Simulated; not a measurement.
```yaml
crystal:
  lattice:
    - [0.00000, 2.67026, 2.67026]
    - [2.67026, 0.00000, 2.67026]
    - [2.67026, 2.67026, 0.00000]
  atoms:
    - { symbol: La, position: [0.50000, 0.50000, 0.50000] }
    - { symbol: N, position: [0.00000, 0.00000, 0.00000] }
```

No spin polarisation.

Level of theory: plane-wave PAW DFT at the PBE level (unnamed code 420 eV), scalar-relativistic without spin-orbit coupling. Settings: 15×15×15 k-points, 0.05 eV Fermi–Dirac smearing.

### Question
Predict the band gap and hole mass.

### Answer
The band gap comes out as 0.05 eV and the hole mass is 0.30 mₑ along k, 2.0 mₑ across (at X).

Load acts through the strain it causes; cell and atoms are relaxed under it. Masses are band curvatures over ±0.01 Å⁻¹ around the edge. Along k means along the line from Γ to the band edge. Stability against distortions was not tested. The cell was made from LaN in the rock salt structure (space group Fm-3m, No. 225; a model cell) by this change: pressure −2 GPa. The zero or small gap of LaN can change with the level of theory.
